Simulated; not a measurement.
## NH2 on the 1x1 (110) surface of zinc-blende GaAs (cut with top plane As + Ga), one in a 2x1 cell, started at the site 'top As'

Host crystal: zinc-blende GaAs, with a band gap (PBE, scalar-relativistic without spin-orbit coupling).

Level of theory: r2SCAN, at the PBE geometry and the start's symmetry (plane waves to 500 eV, PAW).

Slab: 23 atoms, 8.7 Å thick at the start under the adsorbate (thin: gaps and levels are the slab's own); k 3x4x1, smearing 0.01 eV, dipole-corrected; single point; on the structure that PBE left under its start's symmetry; spin-polarised, ending with about 0.7 μB a cell, a value that depends on the mesh; orders that need a larger cell were not tried, no spin-orbit, no U, no dispersion correction. The slab shows no gap over 0.04 eV on its mesh. The program's check for a lower electronic state was not made. It is one chosen start, not shown to be the lowest state of the adsorbate.

adsorption energy against NH3(g) − ½ H2(g) at the same level: 1.53 eV
change of the step from the bottom to the top vacuum level, against the clean slab: -0.28 eV
height of the binding atom over the mean of the host atoms within 0.3 Å of the top one: 1.237 Å
nearest host atoms of the binding atom: As at 1.89 Å, Ga at 3.52 Å, Ga at 3.52 Å

A negative adsorption energy means that the adsorbate is more stable on the surface than in its reference.
